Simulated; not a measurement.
We consider zinc-blende MgSe (model structure), described by r²SCAN (PAW).

Settings: plane-wave cutoff 500 eV, 10×10×10 k mesh, gaussian smearing 0.02 eV, scalar-relativistic PAW data made under PBE.

Cell (relaxed at this level):

MgSe is modelled in the cubic space group F-43m (No. 216), the zinc blende structure, Pearson symbol cF8. Cell: a = b = c = 5.947 Å, α = β = γ = 90.00°. Mg on 4a is surrounded by 4 Se at 2.575 Å (tetrahedral). Se on 4d sees 4 Mg at 2.575 Å (tetrahedral). (Neighbours: up to the widest gap in distance over summed covalent radii, below 1.35, at either atom; cation-cation and far metal-metal contacts left out.)
(The calculation used a cell of 2 atoms; values per cell refer to that cell.)

### Question
What does this level give for the band gap?

### Answer

band gap: 3.33 eV (on the SCF k mesh)

Note: the relaxation could raise the start's symmetry but not lower it, so the cell can be a saddle point.

Spin–orbit coupling is not included.

Static lattice: no zero-point or thermal effects.

Computing time: around 30 core-seconds (rough).

A model structure was made by putting elements into a prototype or built by hand; it is no filed structure, need not be a known phase, and can be a saddle point held by its symmetry.

The program is an electronic-structure code.
